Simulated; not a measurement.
H on the 1x1 (0001) surface of TiB2 (cut with top plane Ti), one in a 1x1 cell, energies for each (8.0 Å²). Energies are against ½ H2(g), without zero-point or thermal terms; each row is named by its start.

These are PBE (plane waves to 420 eV, PAW) values and carry that method's errors.

Model: 11-atom slab, 9.6 Å thick at the start under the adsorbate (thin: gaps and levels are the slab's own), 10x10x1 mesh, Fermi-Dirac 0.1 eV, dipole correction, 4 atoms held, the rest relaxed; each run with such symmetry as its start has; no spin, no spin-orbit, no U, no dispersion correction.

A negative adsorption energy means that the adsorbate is more stable on the surface than in its reference. Heights count from the host atoms within 0.3 Å of the top one.

| starting site | E_ads (eV) | height (Å) | nearest host atom (Å) | bonded to | Δ work function (eV) | lateral drift (Å) |
|---|---|---|---|---|---|---|
| top Ti | 0.35 | 1.73 | Ti 1.73 | Ti | 2.33 | 0.0 |
| over B at depth 1.5 Å | … | 1.00 | Ti 2.01 | Ti | … | 0.0 |
| bridge Ti-Ti (span 3.0 Å) | -0.93 | 1.17 | Ti 1.91 | Ti | 0.16 | 0.0 |

Some entries are withheld; supply them.


- over B at depth 1.5 Å, E_ads (eV): -1.28
- over B at depth 1.5 Å, Δ work function (eV): -0.30
